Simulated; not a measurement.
**Response to strain in Sr**

Take Sr in the fcc (Cu type) structure (space group Fm-3m, No. 225; a = 6.029 Å) as the base. Axes: x, y, z lie along the cube axes.

Strains are applied to the cell and any free atomic positions relax; under biaxial strain the out-of-plane vector relaxes too.

All numbers come from PBE, PAW, 420 eV (without spin-orbit coupling).

Notes on the quantities. energy relative to the base: free energy F; pressure: mean of the normal stresses, compression positive.

```json
[
 {"change": "base", "energy relative to the base": "0 meV/atom", "shortest interatomic distance": "8.056 bohr", "pressure": "0.0 GPa"},
 {"change": "biaxial strain −2.50 %, plane normal [001], relaxed out of plane", "energy relative to the base": "+2.8 meV/atom", "shortest interatomic distance": "7.855 bohr", "pressure": "0.2 GPa"},
 {"change": "biaxial strain −2.00 %, plane normal [001], relaxed out of plane", "energy relative to the base": "+1.7 meV/atom", "shortest interatomic distance": "7.895 bohr", "pressure": "0.2 GPa"},
 {"change": "biaxial strain −1.50 %, plane normal [001], relaxed out of plane", "energy relative to the base": "+1.0 meV/atom", "shortest interatomic distance": "7.935 bohr", "pressure": "0.1 GPa"},
 {"change": "biaxial strain −0.50 %, plane normal [001], relaxed out of plane", "energy relative to the base": "+0.1 meV/atom", "shortest interatomic distance": "8.016 bohr", "pressure": "0.0 GPa"},
 {"change": "biaxial strain +0.50 %, plane normal [001], relaxed out of plane", "energy relative to the base": "+0.1 meV/atom", "shortest interatomic distance": "[?]", "pressure": "0.0 GPa"},
 {"change": "biaxial strain +1.00 %, plane normal [001], relaxed out of plane", "energy relative to the base": "+0.3 meV/atom", "shortest interatomic distance": "8.041 bohr", "pressure": "-0.1 GPa"},
 {"change": "biaxial strain +1.50 %, plane normal [001], relaxed out of plane", "energy relative to the base": "+0.7 meV/atom", "shortest interatomic distance": "8.031 bohr", "pressure": "-0.1 GPa"},
 {"change": "biaxial strain +2.50 %, plane normal [001], relaxed out of plane", "energy relative to the base": "[?]", "shortest interatomic distance": "8.007 bohr", "pressure": "-0.1 GPa"},
 {"change": "biaxial strain +3.00 %, plane normal [001], relaxed out of plane", "energy relative to the base": "+2.4 meV/atom", "shortest interatomic distance": "7.994 bohr", "pressure": "-0.1 GPa"}
]
```

Some entries are withheld; estimate them.


- biaxial strain +0.50 %, plane normal [001], relaxed out of plane, shortest interatomic distance: 8.050 bohr
- biaxial strain +2.50 %, plane normal [001], relaxed out of plane, energy relative to the base: +1.8 meV/atom

No phonon test of stability was made.
